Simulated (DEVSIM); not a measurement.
Device: Au/ZrO2/SiO2/n-Si capacitor, at 300 K.

Layer 1 from the left is ZrO2, thickness (nm) 1.10. Layer 2 from the left is SiO2, thickness (nm) 0.710. Layer 3 from the left is Si, thickness (nm) 3400, Nd (cm⁻³) 2.8e16.

Metal gate on the left, work function 5.1 eV. Fixed charge at the semiconductor interface 1.3e11 cm⁻² (in units of +e); no interface traps.

This is a model device: material constants are rounded textbook-type values typed into the input, and sizes, dopings and lifetimes were drawn at random. Values at 300 K.

ZrO2: gap (eV) 5.7, affinity (eV) 2.6, permittivity 25. SiO2: gap (eV) 9, affinity (eV) 0.9, permittivity 3.9. Si: gap (eV) 1.124, affinity (eV) 4.05, permittivity 11.7, Nc (cm⁻³) 2.86e19, Nv (cm⁻³) 3.1e19.

Model (solved in DEVSIM): 1D Poisson equation in equilibrium, Boltzmann statistics, complete ionisation; no quantum confinement or tunnelling. Metal contacts follow the ideal Schottky-Mott rule: no Fermi-level pinning, no interface dipoles.

**Question.** What does the simulation give for the flat-band voltage, the minimum of the low-frequency capacitance?

**Answer.** flat-band voltage 0.87 V; minimum of the low-frequency capacitance 0.0609 μF/cm².
